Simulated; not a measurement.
A structure of (Mo,Ru) alloy cell MoRu (body-centred cubic start) off equilibrium:

```xyz
16
Lattice="1.5507 -4.6625 -4.6726 4.6644 1.5598 4.6710 -4.6688 -4.6683 1.5578" Properties=species:S:1:pos:R:3 pbc="T T T"
Ru    -1.5485    -7.8319    -1.5697
Ru     0.0404    -6.2468    -3.1234
Mo    -3.0783    -6.2337    -0.0037
Mo    -1.5428    -4.7155    -1.6198
Ru     0.0133    -6.2164    -0.0114
Ru     1.4890    -4.6168    -1.5525
Mo    -1.5454    -4.6650     1.5526
Mo     0.0252    -3.1496    -0.0106
Ru     1.5238    -4.6119     1.5910
Ru     3.1141    -3.0787    -0.0271
Mo    -0.0150     0.0297     0.0378
Mo    -0.0235    -3.0480     3.1311
Ru     1.5484    -1.5455     1.5839
Mo     4.6692    -1.5673     1.5183
Ru     1.5683    -1.6112     4.6600
Mo     3.0268     0.0459     3.1801
```

The numbers are results of PBE (plane waves to 420 eV, PAW), not measurements. No spin–orbit coupling; the runs are not spin-polarised. Its k-point mesh 5×6×5, Fermi–Dirac width 0.05 eV.

### Question
What forces act on the atoms (eV/Å, in the order given), and what is the pressure?

### Answer
```json
[
 {"atom": "Ru1", "Fx": "0.221", "Fy": "-0.700", "Fz": "-0.196"},
 {"atom": "Ru2", "Fx": "0.524", "Fy": "-0.198", "Fz": "-0.153"},
 {"atom": "Mo3", "Fx": "-0.390", "Fy": "0.401", "Fz": "0.096"},
 {"atom": "Mo4", "Fx": "0.402", "Fy": "-0.013", "Fz": "-0.089"},
 {"atom": "Ru5", "Fx": "0.318", "Fy": "0.010", "Fz": "-0.061"},
 {"atom": "Ru6", "Fx": "-0.506", "Fy": "0.484", "Fz": "0.053"},
 {"atom": "Mo7", "Fx": "0.324", "Fy": "0.131", "Fz": "-0.032"},
 {"atom": "Mo8", "Fx": "-0.014", "Fy": "-0.139", "Fz": "-0.218"},
 {"atom": "Ru9", "Fx": "-0.273", "Fy": "0.602", "Fz": "0.383"},
 {"atom": "Ru10", "Fx": "0.158", "Fy": "0.043", "Fz": "0.055"},
 {"atom": "Mo11", "Fx": "-0.391", "Fy": "0.023", "Fz": "-0.145"},
 {"atom": "Mo12", "Fx": "-0.510", "Fy": "-0.266", "Fz": "0.106"},
 {"atom": "Ru13", "Fx": "-0.259", "Fy": "0.141", "Fz": "0.284"},
 {"atom": "Mo14", "Fx": "-0.208", "Fy": "0.199", "Fz": "0.242"},
 {"atom": "Ru15", "Fx": "-0.003", "Fy": "-0.607", "Fz": "-0.198"},
 {"atom": "Mo16", "Fx": "0.606", "Fy": "-0.111", "Fz": "-0.127"}
]
```

Pressure: -1.21 GPa.
